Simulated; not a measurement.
Consider Na in the bcc (W type) structure (space group Im-3m, No. 229; a = 4.222 Å).

The other end (x = 1) is Li in the bcc (W type) structure (space group Im-3m, No. 229): 21.03 Å³/atom, gap zero.

All numbers come from r2SCAN (PAW, without spin-orbit coupling).

Base values:

```
Item                             Value
-----------------------------  -------
Shortest interatomic distance  3.656 Å
```

Now apply this change: a fraction x = 0.25 of the Na sites is given to Li, ordered in a cell of 4 atoms (starting symmetry R-3m) and fully relaxed.

Starting cell:

```xyz
4
Lattice="-2.0303 2.0303 2.0303 -2.0303 -6.0910 2.0303 6.0910 2.0303 2.0303" Properties=species:S:1:pos:R:3 pbc="T T T"
Na     0.0000     0.0000     0.0000
Na     4.0606     0.0000     4.0606
Li     2.0303    -2.0303     2.0303
Na     2.0303     2.0303     2.0303
```

Task: What happens to the mixing energy and shortest interatomic distance?

Result: The mixing energy is +0.03 eV/atom (to 0.01 eV only: unlike meshes or grids); the shortest interatomic distance decreases by 0.144 Å (3.656 Å → 3.512 Å).

These are small ordered cells, not random alloys; other orderings at the same x differ. No phonon test of stability was made.
